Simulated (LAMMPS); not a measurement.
Consider a symmetric tilt boundary about [1-10] in HgSe (zinc blende), boundary plane (112) of one grain on (-1-12) of the other (0 K).

Computed with classical force field (static), pair style sw, file CdTeZnSeHgS0.sw (LAMMPS).

Starting crystal:

```
HgSe
1.0
    6.08400     0.00000     0.00000
    0.00000     6.08400     0.00000
    0.00000     0.00000     6.08400
Hg Se
4 4
Direct
  0.00000   0.00000   0.00000
  0.00000   0.50000   0.50000
  0.50000   0.00000   0.50000
  0.50000   0.50000   0.00000
  0.25000   0.25000   0.75000
  0.25000   0.75000   0.25000
  0.75000   0.25000   0.25000
  0.75000   0.75000   0.75000
```

Problem. What does the simulation give for the disorientation (full cubic symmetry), the excess volume?

Solution. disorientation (full cubic symmetry): 60.00 °; excess volume: 0.56 Å.

Caution: the lowest energy was reached by 1 of 151 starts, so a lower structure may have been missed. Caution: in zinc blende a boundary also has a polarity, which the axes of the two grains fix.
